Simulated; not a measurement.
Base system: Ge in the diamond structure (space group Fd-3m, No. 227; a = 5.762 Å). Axes: x, y, z lie along the cube axes.

All numbers come from PBE, no spin-orbit coupling.

Base values:

* **Pressure**: 0.0 GPa
* **Volume per atom**: 23.91 Å³

Modification: tensile biaxial strain of 0.83 % in the plane normal to [111], as in epitaxy on a mismatched substrate; the out-of-plane cell vector and the atoms relax.

Problem. How does this affect the pressure?

Solution. The pressure (mean of the normal stresses, compression positive) goes from zero to -0.8 GPa.

Problem. Estimate the effect on the energy relative to the base.

Solution. The energy goes up by 1.4 meV/atom.

Problem. How does this affect the volume per atom?

Solution. The volume per atom grows by 0.32 Å³, from 23.91 Å³ to 24.23 Å³.

Stability against distortions was not tested.
